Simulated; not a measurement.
## CaMg2Bi2 under a change: Mg → Be

Start from CaMg2Bi2 (space group P-3m1, No. 164; a = 4.735 Å, c = 7.598 Å).

It is then changed as follows: full substitution Mg → Be; the structure is relaxed again.

Method: PBEsol/PAW, scalar-relativistic without spin-orbit coupling. Settings: 13×13×7 k-points, 0.05 eV Fermi–Dirac smearing, for the changed cell.

The volume per atom shrinks by 6.32 Å³ to 23.18 Å³ and the density grows by 1.12 g/cm³, from 5.70 g/cm³ to 6.82 g/cm³. The lattice parameter a drops by 0.471 Å, from 4.735 Å to 4.264 Å and the c/a ratio increases by 0.121 to 1.726. The space group is still P-3m1 (No. 164) and the shortest interatomic distance falls by 0.350 Å to 2.567 Å. The band gap shrinks by 0.43 eV (0.52 eV → 0.09 eV) and the gap character changes from direct at Γ to indirect, Γ → M. The smallest direct gap increases by 0.13 eV (0.52 eV → 0.65 eV) and the width of the top valence band increases by 0.93 eV to 3.00 eV. The valence-band top at Γ (three highest levels, from the VBM) goes from 0.00, -0.12, -0.12 eV to 0.00, 0.00, -0.26 eV.

Final structure:

```
CELL_PARAMETERS angstrom
      4.26400     0.00000     0.00000
     -2.13200     3.69273     0.00000
      0.00000     0.00000     7.35961
ATOMIC_POSITIONS crystal
  Ca 0.00000 0.00000 0.00000
  Be 0.66667 0.33333 0.37203
  Be 0.33333 0.66667 0.62797
  Bi 0.33333 0.66667 0.27324
  Bi 0.66667 0.33333 0.72676
```

With Bi present, leaving out spin-orbit coupling can change the band edges. No phonon test of stability was made. As relaxed here, CaBe2Bi2 is a hypothetical phase, not in the database extracts checked.
